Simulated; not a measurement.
# What 4 layers does to W

The reference is W in the bcc (W type) structure (space group Im-3m, No. 229; a = 3.1837 Å). Axes: x, y, z lie along the cube axes.

One thing is altered: a free-standing slab of 4 layers (4 atoms, 1 a layer) is cut normal to [110], with 15 Å of vacuum and the in-plane cell held at bulk.

Level of theory: PBE, PAW, cutoff 420 eV, without spin-orbit coupling, earlier PAW set. k-mesh 18×18×1 (Γ-centred); smearing 0.05 eV (Fermi–Dirac), for the changed cell.

The layer's space group (with vacuum) amounts to Cmme (No. 67) and the shortest interatomic distance drops by 0.062 Å, from 2.757 Å to 2.695 Å. The band gap is still zero and the excess energy per area of both faces (slab less bulk energy over the cell's area: twice a surface energy) is 6.6 J/m² (uncertain by up to 0.09 J/m²). The change of the spacing d12 from its bulk value of 2.251 Å amounts to -3.4 % and the change of the spacing d23 from its bulk value of 2.251 Å is +0.7 %.

The excess energy carries the mismatch between the slab's and the bulk's meshes. Stability against distortions was not tested. All final runs are without spin polarisation.
